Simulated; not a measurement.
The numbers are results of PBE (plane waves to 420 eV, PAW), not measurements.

Planar average of the electrostatic potential across the slab, in eV from the Fermi level, for the (111)A surface of zinc-blende GaP, Ga-terminated, OH on every top atom (bottom of the slab: 3 H on 4 bottom sites):

```csv
z (Å),V (eV)
3.95,4.72
4.24,4.72
4.52,4.72
4.80,4.72
5.08,4.72
5.37,4.72
5.65,4.72
5.93,4.72
6.21,4.71
6.50,4.71
6.78,4.69
7.06,4.66
7.34,4.57
7.63,4.38
7.91,3.89
8.19,2.76
8.47,2.29
8.75,1.28
9.04,-1.72
9.32,-5.72
9.60,-8.86
9.88,-9.65
10.17,-7.91
10.45,-5.24
10.73,-3.10
11.01,-0.75
11.30,1.71
11.58,2.67
11.86,1.96
12.14,-1.06
12.43,-5.51
12.71,-8.86
12.99,-9.99
13.27,-8.03
13.56,-5.20
13.84,-3.28
14.12,-1.17
14.40,1.35
14.69,2.72
14.97,2.41
15.25,-0.01
15.53,-4.36
15.81,-7.94
16.10,-9.69
16.38,-8.46
16.66,-5.66
16.94,-3.70
17.23,-1.80
17.51,0.67
17.79,2.62
18.07,2.83
18.36,1.14
18.64,-2.86
18.92,-6.74
19.20,-8.95
19.49,-8.62
19.77,-6.04
20.05,-3.90
20.33,-2.14
20.62,0.33
20.90,3.10
21.18,3.79
21.46,2.23
21.75,1.17
22.03,1.24
22.31,3.00
22.59,5.49
22.88,6.21
23.16,6.46
23.44,6.54
23.72,6.57
24.00,6.59
24.29,6.59
24.57,6.59
24.85,6.59
25.13,6.59
25.42,6.59
25.70,6.59
25.98,6.59
26.26,6.59
26.55,6.59
```

Slab: 43 atoms, 14.2 Å thick at the start with caps and adatoms; k 3x3x1, smearing 0.025 eV, dipole-corrected; 8 atoms held, the rest relaxed; no symmetry held; spin-polarised, no spin-orbit, no U. The slab shows no gap over 0.04 eV on its mesh. The starting moment vanished. It is one candidate, not shown to be the stable structure of the face.

Problem. The surface cell has an area of 52.53 Å². What dipole along the normal does the step between the two vacuum levels imply?

Solution. the top vacuum level lies 1.87 eV above the bottom one; p = −ε₀ A ΔV (ε₀ = 0.005526 e/(V·Å)) gives -0.54 e·Å a cell.
